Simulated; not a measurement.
For SiF₄ (I-43m, No. 217, 5 atoms in the cell), PBE-D4 (plane waves, PAW) gives:

- lattice constant a = 5.461 Å
- bulk modulus = 7.07 GPa
- cohesive energy = 5.06 eV/atom
- band gap = 7.80 eV

Q: What does r²SCAN-D4 (plane waves, PAW) give for the same quantities?

A: 
- lattice constant a: 5.285 Å (shrinks by 3.2 %)
- bulk modulus: 10.5 GPa (grows by 49 %)
- cohesive energy: 5.06 eV/atom (is nearly the same)
- band gap: 8.90 eV (increases by 1.10 eV)

Changes are worked out from the printed values.

Unless a cell is named, each level is at its own relaxed cell (PBE-D4 16.27, r²SCAN-D4 14.76 Å³/atom).

Density-functional gaps are differences of (generalised) Kohn–Sham levels.

Caveats: the relaxation could not lower the start's symmetry, so the cell can be a saddle point above a distorted one (PBE-D4, r²SCAN-D4). The program's density-functional and Hartree–Fock values are scalar-relativistic unless marked +SOC, with PAW data made under PBE.
